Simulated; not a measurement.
Functionals compared on a constructed model of the (111)A surface of zinc-blende InP, In-terminated, 2x2 P adatom at T4 (bottom of the slab: 3 H on 4 bottom sites), in the program (plane waves, PAW). The structure was relaxed with PBE; the other rows are single points on it. Cutoff 420 eV (500 eV for r2SCAN).

Set-up: 36 atoms, 14.0 Å thick at the start with caps and adatoms; mesh 3x3x1; 0.025 eV smearing; dipole correction on; 8 atoms held, the rest relaxed; symmetry of the start imposed; no spin, no spin-orbit, no U. In PBE it lies 0.12 eV a 1x1 cell over the lowest computed structure of the same composition (2x2 P adatom at H3). These notes are the PBE run's.

```tsv
functional	gap of the slab on its k-mesh (eV)	highest filled level below the top vacuum level (eV)	rough cost of the single point
PBE	0.51	4.91	–
r2SCAN	0.71	5.10	around 9 core-minutes (rough)
```

The program is a first-principles code.
